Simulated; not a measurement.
## Fault energy of cubic GaP on sliding a {111} shuffle plane along <110>

Cell of 6 layers at fixed height, atoms free along the normal alone. Materials are held in the type named, stable or not.

Calculation: PBE (plane waves to 420 eV, PAW). No spin–orbit coupling; PBE gaps are too small against experiment.

```tsv
slide (a/2<110>)	γ (mJ/m²)
0.1	85
0.2	337
0.3	(withheld)
0.4	1177
```

Question: Complete the blanks.

Answer: 
- 0.3, γ (mJ/m²): 735
